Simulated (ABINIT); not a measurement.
Troubleshooting ABINIT: a failed run on NaNbO₃ (Pnma, 20 atoms in the cell). The aim is a self-consistent single point with DFT, revPBE, plane waves, PAW (JTH v2.0 PBE PAW, files made for PBE).

Cell that was meant: a = 5.5375 Å, b = 7.8051 Å, c = 5.4894 Å, α = 90.00°, β = 90.00°, γ = 90.00°.

Part of the input:

```
ngkpt 3 2 3
nshiftk 1
shiftk 0.5 0.5 0.5
nstep 3
tolvrs 1.0e-12
prtwf 0
prtden 0
```

Output (repeated stretches shortened):

```
--- !BeginCycle
solver: {iscf: 17, nstep: 3, nline: 4, wfoptalg: 10, }
tolerances: {tolvrs: 1.00E-12, }
...

     iter   Etot(hartree)      deltaE(h)  residm     nres2
 ETOT  1  -616.25960460083    -6.163E+02 1.045E+00 6.359E+02
 ETOT  2  -617.10271899226    -8.431E-01 2.685E-02 5.818E+02
 ETOT  3  -616.60846622919     4.943E-01 6.027E-03 1.405E+01

 Cartesian components of stress tensor (hartree/bohr^3)
  sigma(1 1)= -5.57948785E-04  sigma(3 2)=  0.00000000E+00
  sigma(2 2)= -5.70850134E-04  sigma(3 1)=  0.00000000E+00
  sigma(3 3)= -5.56208217E-04  sigma(2 1)=  0.00000000E+00
 scprqt:  WARNING -
  nstep=    3 was not enough SCF cycles to converge;
  density residual=  1.405E+01 exceeds tolvrs=  1.000E-12

 ----iterations are completed or convergence reached----

 reduced coordinates (array xred) for   20 atoms
       0.984430003201      0.250000002184      0.499180003277
   [... lines left out ...]
 Fermi (or HOMO) energy (hartree) =   0.20570   Average Vxc (hartree)=  -0.38147
 Fermi (or HOMO) energy (eV) =   5.59744   Average Vxc (eV)= -10.38036
   [... lines left out ...]
 prteigrs : prtvol=0 or 1, do not print more k-points.

--- !EnergyTerms
kinetic             :  1.80769997722634E+02
hartree             :  1.53272108566258E+02
xc                  : -7.29246712381829E+01
Ewald energy        : -4.28105483196689E+02
psp_core            :  1.90030379605212E+01
local_psp           : -4.81501339616771E+02
internal            : -6.16509878048314E+02
'-kT*entropy'       :  1.35976268154783E-15
total_energy        : -6.16509878048314E+02
total_energy_eV     : -1.67760869450545E+04
...

-Cartesian components of stress tensor (GPa)         [Pressure=  1.6525E+01 GPa]
- sigma(1 1)= -1.64154172E+01  sigma(3 2)=  0.00000000E+00
- sigma(2 2)= -1.67949879E+01  sigma(3 1)=  0.00000000E+00
- sigma(3 3)= -1.63642080E+01  sigma(2 1)=  0.00000000E+00

 Calculation completed.
```

### Question
Diagnose the run.

### Answer
The fault is an iteration limit that is too low. The loop is cut before its threshold is met, so whatever is printed at the end is not self-consistent. To fix it, raise the limit, or leave it to the default. The run ended unconverged after 3 iterations.

An input that runs soundly differs in these lines (not the only fix; some lines may just follow from the change or write a value another way):
```diff
-nstep 3
+nstep 80
```

With that input, the run converged in 18 iterations: free energy E − TS -16778.83 eV; top of the valence band (on the code's own zero) 4.27 eV; gap on the k-point mesh 2.59 eV; pressure 5.57 GPa; largest force (vector length) 0.066 eV/Å (DFT, revPBE, plane waves, PAW (JTH v2.0 PBE PAW, files made for PBE)).

On the sound input: the starting cell comes from a database of computed structures (which also holds hypothetical and non-ambient phases and stackings), without a prior relaxation at this level. Its lattice was rescaled by a random factor within 2.5 % of one. The potentials were made for another functional than the one used. With a pressure of about 6 GPa the cell is away from its equilibrium volume at this level. The shifted mesh does not hold Γ, so a gap read on it misses any band edge there.
